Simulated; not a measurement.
The reference is AlSb in the zinc blende structure (space group F-43m, No. 216; a = 6.226 Å).

(Cell as relaxed with PBE.)

Levels (PAW): PBE (420 eV, no SOC); PBEsol (420 eV, spin-orbit coupling left out).

Each level relaxes its own structure.

```csv
base,PBE,PBEsol
volume per atom,30.16 Å³,29.18 Å³
lattice parameter a,6.226 Å,6.157 Å
band gap,1.24 eV,1.14 eV
```

Perturbation: cell and atoms relaxed at a pressure of 0.3 GPa.

| quantity | PBE | PBEsol |
|---|---|---|
| lattice parameter a | 6.213 Å | 6.146 Å |
| shift of the gap caused by the change | +0.02 eV | -0.01 eV |

PBE's lattice parameter a lies 0.067 Å above PBEsol's (1.1 %); PBE's shift of the gap caused by the change lies 0.03 eV above PBEsol's. Neither level is exact; PBEsol is the comparison here, not a measurement.

Spin-orbit coupling, missing from the scalar runs, can matter with Sb. Load acts through the strain it causes; cell and atoms are relaxed under it. No phonon test of stability was made.
